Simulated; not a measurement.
Start from NaOH (space group P2_1/m, No. 11; a = 3.4046 Å, b = 3.3708 Å, c = 5.6976 Å, α = 90.00°, β = 107.23°, γ = 90.00°; layered, stacked along the Cartesian z axis).

Structures relaxed with the program, PBEsol, PAW, cutoff 420 eV, scalar-relativistic without spin-orbit coupling.

Base:

Simulated powder pattern, Cu Kα1, λ = 1.54056 Å (kinematic, ideal powder, no thermal factors, no anomalous dispersion; the 8 strongest lines at most, above 2 %, up to 2θ = 90°):

```tsv
2θ (°)	I/Imax (%)	hkl
16.27	36	(001)
32.89	72	(002)
38.43	100	(110)
38.46	97	(1 1 -1)
53.81	26	(2 0 -1)
54.39	25	(020)
57.07	29	(112)
57.19	29	(1 1 -3)
```

The change: a hydrostatic pressure of 2.1 GPa.

Where do the lines fall after the change?


Simulated powder pattern, Cu Kα1, λ = 1.54056 Å (kinematic, ideal powder, no thermal factors, no anomalous dispersion; the 8 strongest lines at most, above 2 %, up to 2θ = 90°):

```json
[
 {"2θ (°)": "36.16", "I/Imax (%)": "49", "hkl": "(002)"},
 {"2θ (°)": "38.09", "I/Imax (%)": "100", "hkl": "(110)"},
 {"2θ (°)": "39.67", "I/Imax (%)": "24", "hkl": "(1 1 -1)"},
 {"2θ (°)": "45.05", "I/Imax (%)": "13", "hkl": "(012)"},
 {"2θ (°)": "49.00", "I/Imax (%)": "26", "hkl": "(1 1 -2)"},
 {"2θ (°)": "53.41", "I/Imax (%)": "19", "hkl": "(020)"},
 {"2θ (°)": "57.80", "I/Imax (%)": "23", "hkl": "(112)"},
 {"2θ (°)": "66.20", "I/Imax (%)": "12", "hkl": "(022)"}
]
```

The indices refer to the base's conventional cell; one index is shown for lines that coincide.

Load acts through the strain it causes; cell and atoms are relaxed under it. Whether these cells are dynamically stable was not tested. No dispersion term is included in the PBEsol runs.
